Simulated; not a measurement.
The reference is LiF in the rock salt structure (space group Fm-3m, No. 225; a = 4.068 Å). Axes: x, y, z lie along the cube axes.

The values are results of DFT with PBE, PAW potentials and a 420 eV plane-wave cutoff, no spin-orbit coupling, not measurements.

Before the change:

* **Volume per atom**: 8.42 Å³
* **Electron mass**: 0.86 mₑ (at Γ)

Perturbation: compressive biaxial strain of 1.25 % in the plane normal to [111], as in epitaxy on a mismatched substrate; the out-of-plane cell vector and the atoms relax.

Q: How does this affect the volume per atom?

A: The volume per atom decreases by 0.172 Å³, from 8.42 Å³ to 8.24 Å³.

Q: Predict the new electron mass.

A: The electron mass goes from 0.86 mₑ (at Γ) to 0.88 mₑ (at Γ).

Q: How does this affect the energy relative to the base?

A: The energy rises by 1.4 meV/atom.

The levels and masses belong to the bands next to the band gap. Effective masses come from finite differences of ±0.01 Å⁻¹. Stability against distortions was not tested.
